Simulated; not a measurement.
NiAs-type CoSb, treated with LDA+SOC (PAW).

Excerpt of the program's output:

```
WARN the atoms were moved onto the symmetric positions of the space group found under crystal.symmetry.tolerance 1.0e-5 (fractional …
Crystal: 4 atoms, lattice volume = 68.127 Å³
Basis set: ecut = 520 eV, 1849 PW (Γ), exchange–correlation on 60×60×80 points (8 copies of the dense FFT grid, shifted against one another)
Bands: 78, of which v1, the nominal top of the filled ones, is band 64 counted from 1 (63 counted from 0)
Symmetry: 24 space group operations + 24 with time reversal
k-points: 259 of 3888
Initial density: superposition of atomic densities (chi_scale 0.1, normalization cell, long waves kept (reshape's long-wave potential 0.00 eV rms))
Functional: x = slater, c = lda
spin=Noncollinear: Kerker preconditioning applied to the charge; magnetization (m_x, m_y, m_z) channels mix plain (no charge-response kernel on spin).
SCF 1 converged in 14 iterations: F = -22803.099132 eV  dr2 = 1.18e-10
SCF converged after 14 iterations
Free energy (F): -22803.099132 eV
Internal energy: -22803.076325 eV  (E = F + TS)
E sigma→0 (E₀):  -22803.087729 eV
Fermi energy:    14.848009 eV
--- Forces (eV/Å), atoms counted from 1 ---
  atom   1  Co    -0.00000000     0.00000000     0.00000000
  atom   2  Co     0.00000000    -0.00000000    -0.00000000
  atom   3  Sb     0.00000000    -0.00000000     0.00000000
  atom   4  Sb    -0.00000000     0.00000000     0.00000000
--- Stress (GPa, compression-positive) ---
      -10.605096      -0.000000       0.000000
        0.000000     -10.605096       0.000000
        0.000000       0.000000      -9.365644
  P = ⅓ Tr σ = -10.1919 GPa (-101.919 kbar)
```

Task: Write an input file that produces this run.

Result: One answer among several that fit: 
Input:
```yaml
crystal:
  lattice:
    - [-1.95, -3.377499, 0.0]
    - [-1.95, 3.377499, 0.0]
    - [0.0, 0.0, -5.172]
  atoms:
    - { symbol: Co, position: [0.0, 0.0, 0.5] }
    - { symbol: Co, position: [0.0, 0.0, 0.0] }
    - { symbol: Sb, position: [0.333333, 0.666666, 0.25] }
    - { symbol: Sb, position: [0.666667, 0.333334, 0.75] }
basis:
  ecutwfc: 520
  ecutrho_ratio: 4
  xc_grid: 2
kpoints:
  mp_grid: { grid: [18, 18, 12] }
hamiltonian:
  xc: lda
  dispersion: none
  pseudopotentials: { kind: paw }
scf:
  occupations: { method: fermi_dirac, width: 0.05 }
  convergence: { dr2_threshold: 0.0000000004 }
output:
  forces: true
  stress: true
  eigenvalues: true
magnetization:
  noncollinear: true
  spin_orbit: true
```

The PAW data were made under PBE.

Note: cell and atoms aren't relaxed at this level (pressure -10.2 GPa).

Cost on a shared machine: roughly 7 core-minutes.
